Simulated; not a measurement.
A structure of GaN-ML on MoSe2 (MoSe2 trigonal-prismatic (1H); the planes next to the gap being Se below and Ga/N above; GaN-ML a predicted or substrate-bound sheet, here free; layers strained to one cell) off equilibrium:

```yaml
crystal:
  lattice:
    - [3.28228, 0.00000, 0.00000]
    - [-1.64114, 2.84254, 0.00000]
    - [0.00000, 0.00000, 24.69000]
  atoms:
    - { symbol: Se, position: [0.66667, 0.33333, 0.36452] }
    - { symbol: Mo, position: [0.33333, 0.66667, 0.43216] }
    - { symbol: Se, position: [0.66667, 0.33333, 0.49980] }
    - { symbol: Ga, position: [0.66667, 0.33333, 0.63548] }
    - { symbol: N, position: [0.33333, 0.66667, 0.63548] }
```

Calculation: PBE (plane waves to 420 eV, PAW). No spin–orbit coupling; the runs are not spin-polarised. Its k-point mesh 12×12×1, Fermi–Dirac width 0.01 eV. A dipole correction is on.

Problem. What forces act on the atoms (eV/Å, in the order given)?

Solution. 
```json
[
 {"atom": "Se1", "Fx": "0.000", "Fy": "0.000", "Fz": "-0.198"},
 {"atom": "Mo2", "Fx": "0.000", "Fy": "0.000", "Fz": "-0.001"},
 {"atom": "Se3", "Fx": "0.000", "Fy": "0.000", "Fz": "0.154"},
 {"atom": "Ga4", "Fx": "0.000", "Fy": "0.000", "Fz": "-0.040"},
 {"atom": "N5", "Fx": "0.000", "Fy": "0.000", "Fz": "0.085"}
]
```
